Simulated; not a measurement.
**Defect calculation: Mo vacancy + Sn on the Mo site in bcc Mo**

Calculation: PBE, PAW (plane waves to 420 eV). Set-up: 54-site cell; 4×4×4 shifted k-points; start: the Mo site; Mo 2.74 Å away; no spin–orbit coupling; energies good to tenths of an eV; the relaxation kept the symmetry of the starting site; relaxed from one start, so a lower configuration may exist.

Neighbours after relaxation, in Å: of the emptied site: Sn 2.44, then Mo atoms from 2.72 on; of the Sn atom (the six nearest): Mo 2.76, Mo 2.76, Mo 2.76, Mo 2.88, Mo 2.88, Mo 2.88.

Formation energies E_f are those of the neutral cell. Chemical conditions: host crystal and elements as references (Δμ(Mo) = 0.00 eV, Δμ(Sn) = 0.00 eV; Sn taken from its element, since no compound that bounds it was computed at this level; only phases computed here count, gases as isolated molecules at 0 K). Reference phases: Mo: bcc Mo, Sn: beta tin.

The name describes the start; the neighbours show where the atoms ended.

```csv
charge,moment (μB),point group,largest move off a lattice site (Å),"E_f, host crystal and elements as references (eV)"
0,not spin-polarised,C3v,0.30,2.90
```

Point groups are those of the whole cell at tolerances of 0.03 and 0.1 Å ("near" where only the looser one holds); none is given for unsettled states.

All states together cost about 60 core-minutes (a rough figure).
